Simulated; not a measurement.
Amorphous hafnia (Hf20O40), 60 atoms at 8.26 g/cm³, one PBE-relaxed geometry, zone centre. Methods: PBE, scalar-relativistic without spin-orbit coupling; r2SCAN, scalar-relativistic without spin-orbit coupling. Plane waves to 420 eV (r2SCAN 500 eV). At PBE the levels at the filled edge of the gap are localised (band-tail or defect states), and the nearest spread-out levels lie 4.2 eV apart at the zone centre. All rungs ran without spin polarisation.

A CHGNet melt-quench gave the starting glass, which DFT then relaxed. O atoms were pushed apart under 1.9 Å during the dynamics, to hinder bonds among them. The hot cell started wider than the set density and was brought back towards it in steps. It is the lowest in DFT energy of 4 quenches. It is a model cell: composition and starting density were chosen by hand, and all elements were melted together. No dispersion term was used. Its density started from a set value of 8.26 and ended at 8.26 g/cm³. The simulated quench (nominally 240 K/ps over its main leg) is rapid and tends to freeze in more defects than a deposited or slowly cooled glass has. One small periodic cell is one sample of the glass; other quenches scatter about these values. The volume was held where the preparation left it, at a PBE pressure of -3.0 GPa (tension). Stress components on the final sampling reach 5.8 GPa.

The relaxation ran on the zone centre alone. At PBE the level gap is 3.90 eV on a 2×2×2 Γ-centred mesh, and the spacing at the zone centre alone 3.90 eV.

Problem. What zone-centre spacing does r2SCAN give, roughly?

Solution. 4.36 eV (+0.46 eV against PBE).

The highest filled and the lowest empty state spread over these numbers of atoms (participation numbers): PBE: 4.4 and 34.1; r2SCAN: 4.3 and 33.4.
